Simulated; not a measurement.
InP (model structure, from the CsCl type, Pm-3m, No. 221), treated with PBE+SOC (plane waves, PAW).

The input as run:

Input:
```yaml
crystal:
  lattice:
    - [3.3869176903, 0.0, 0.0]
    - [0.0, 3.3869176903, 0.0]
    - [0.0, 0.0, 3.3869176903]
  atoms:
    - { symbol: In, position: [0.0, 0.0, 0.0] }
    - { symbol: P, position: [0.5, 0.5, 0.5] }
basis:
  ecutwfc: 520
  ecutrho_ratio: 4
  xc_grid: 2
kpoints:
  mp_grid: { grid: [16, 16, 16] }
hamiltonian:
  xc: pbe
  dispersion: none
  pseudopotentials: { kind: paw }
scf:
  occupations: { method: fermi_dirac, width: 0.05 }
  convergence: { dr2_threshold: 0.0000000002 }
output:
  forces: true
  stress: true
  eigenvalues: true
magnetization:
  noncollinear: true
  spin_orbit: true
```

The run printed, among other lines:

```
Crystal: 2 atoms, lattice volume = 38.852 Å³
Basis set: ecut = 520 eV, 1021 PW (Γ), exchange–correlation on 54×54×54 points (8 copies of the dense FFT grid, shifted against one another)
Bands: 26, of which v1, the nominal top of the filled ones, is band 18 counted from 1 (17 counted from 0)
Symmetry: 48 space group operations + 48 with time reversal
k-points: 165 of 4096
Initial density: superposition of atomic densities (chi_scale 0.1, normalization cell, long waves kept (reshape's long-wave potential 0.00 eV rms))
Functional: x = pbe(κ = 0.804, μ = 0.2195149727645171), c = pbe(β = 0.06672455060314922)
SCF 1 converged in 9 iterations: F = -6354.700729 eV  dr2 = 9.33e-13
SCF converged after 9 iterations
Free energy (F): -6354.700729 eV
Internal energy: -6354.690696 eV  (E = F + TS)
E sigma→0 (E₀):  -6354.695713 eV
Fermi energy:    10.863783 eV
--- Stress (GPa, compression-positive) ---
        3.759433       0.000000       0.000000
        0.000000       3.759433       0.000000
        0.000000       0.000000       3.759433
  P = ⅓ Tr σ = 3.7594 GPa (37.594 kbar)
```

Note: the cell keeps the symmetry of its start, so it can be a saddle point. Note: cell and atoms aren't relaxed at this level (pressure 3.8 GPa).

A model structure was made by putting elements into a prototype or built by hand; it is no filed structure, need not be a known phase, and can be a saddle point held by its symmetry.
